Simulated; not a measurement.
Defect migration in Al2Au (Fm-3m): Al vacancy, neutral cell. The step: one Al atom jumps into the vacancy from a nearby Al site; the atom moves 2.93 Å along (0.00, 0.48, 0.00) of the unit cell; the moving atom starts with neighbours 2 Al at 3.02, 2 Al at 3.03, Al at 3.08; 2 Au at 2.60, 2 Au at 2.66 Å and ends with 2 Al at 3.02, 2 Al at 3.03, Al at 3.08; 2 Au at 2.60, 2 Au at 2.66 Å. DFT values are from the program (plane-wave PAW, 420 eV unless said) in a cell of 48 host sites (2×2×1 conventional cells, so the vacancy repeats every 6.06 Å along the short axis, and the barriers may differ from those of a lone vacancy), spin-restricted, static, with no finite-size correction. Forms of the defect that were not tried may lie lower. For the PBE band: the saddle point's order was not checked, and it lies on a symmetry element of the cell, where a band can be held.

| Level | Forward barrier (eV) | Cost of the band or of the saddle's single point |
|---|---|---|
| CHGNet universal potential (has no charge state), its own band | 0.58 | - |
| PBE, a 2×2×3 k-point mesh shifted by half a step, band relaxed | 0.94 | roughly 40 core-minutes |
| PBE, a 3×3×5 k-point mesh shifted by half a step, same geometries | 0.96 | around 8 core-minutes (rough) |
| r2SCAN at 500 eV, a 2×2×3 k-point mesh shifted by half a step, same geometries | 1.01 | roughly 4 core-minutes |

The program is a quantum-chemistry and plane-wave code.
